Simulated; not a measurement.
# Competing hops of Mo vacancy in MoN (P-6m2), neutral cell

Defect migration in MoN (P-6m2): Mo vacancy, neutral cell. The numbers are results of PBE, PAW (plane waves to 420 eV), not measurements.

54-site cell at the relaxed PBE lattice, a 2×2×2 k-point mesh shifted by half a step along c, smearing 0.10 eV, spin-restricted, no finite-size correction. Energies are static. The host's phase is taken as given; its stability against other phases was not computed. Forms of the defect that were not tried may lie lower.

Barriers: single points on a 4×4×4 k-point mesh shifted by half a step along c at the bands' geometries (they differ from the bands' own by up to 0.10 eV, and are uncertain by about as much).

| Route | Start site over the lowest site run (eV) | Hop (Å) | Forward barrier (eV) | Backward barrier (eV) | Neighbours at the start | Neighbours at the saddle | Saddle order | Forward, on the band's own sampling (eV) |
|---|---|---|---|---|---|---|---|---|
| a nearby Mo atom hops onto the vacant site | 0.00 | 2.86 | 2.57 | 2.57 | 2 N at 2.17, 2 N at 2.20, 2 N at 2.22 Å | 2 N at 1.93, 2 N at 2.41 Å | not checked, on a symmetry element | 2.67 |

Paths come from CI-NEB runs.  A band can be held on a symmetry element, so unchecked saddle points there may be too high. A further band (a nearby Mo atom hops onto the vacant site, 2.71 Å) gave 1.98 eV forward on its own sampling, 1.98 eV above the lowest site run, but a shoulder points to a second hump between its images, so it is not taken as a result.
